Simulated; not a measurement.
## (Al,Lu)N: AlLuN2

A 16-atom cell of (Al,Lu)N started in the wurtzite structure, site fractions Al 0.500, Lu 0.500, short-range order -0.17 in the first shell of the mixed sites (0 is random, a negative value favours unlike neighbours), space group P1 at the end.

Values marked by level come from PBE (plane waves to 420 eV, PAW); HSE06 (plane waves to 420 eV, PAW). Geometries and values that name no level are of the first. Spin–orbit coupling is left out; PBE gaps are too small against experiment. Its k-point mesh 5×5×4, Fermi–Dirac width 0.01 eV. HSE06 ran on meshes of its own (3×3×3); its edges and gaps are taken over the mesh and over extra points off it, mostly where PBE has its edges.

```
Item                                                                                   Value
----------------------------------------------  --------------------------------------------
volume per atom                                                                     13.40 Å³
Lu–N bonds                                      2.328 Å on average, from 2.135 to 3.058 (20)
Al–N bonds                                      1.963 Å on average, from 1.880 to 2.056 (16)
PBE gap over the mesh and listed points off it                                       2.24 eV
HSE06 gap (3×3×3 mesh)                                                               3.37 eV
```

```yaml
crystal:
  lattice:
    - [-3.46574, -0.05346, -5.07761]
    - [3.45856, 0.03481, -5.07500]
    - [3.38515, -6.05513, -0.00699]
  atoms:
    - { symbol: Al, position: [0.91811, 0.59864, 0.33178] }
    - { symbol: Al, position: [0.42988, 0.06585, 0.34349] }
    - { symbol: Lu, position: [0.93499, 0.61489, 0.83269] }
    - { symbol: Lu, position: [0.42296, 0.07708, 0.84237] }
    - { symbol: Lu, position: [0.85660, 0.18299, 0.16907] }
    - { symbol: Al, position: [0.34284, 0.64988, 0.18198] }
    - { symbol: Lu, position: [0.82986, 0.20202, 0.64584] }
    - { symbol: Al, position: [0.33319, 0.65931, 0.65746] }
    - { symbol: N, position: [0.70051, 0.44402, 0.30669] }
    - { symbol: N, position: [0.25820, 0.85619, 0.35098] }
    - { symbol: N, position: [0.68345, 0.41715, 0.81981] }
    - { symbol: N, position: [0.21407, 0.83861, 0.84830] }
    - { symbol: N, position: [0.15985, 0.44311, 0.20115] }
    - { symbol: N, position: [0.65366, 0.95899, 0.19568] }
    - { symbol: N, position: [0.12640, 0.47722, 0.63643] }
    - { symbol: N, position: [0.61543, 0.99405, 0.63629] }
```
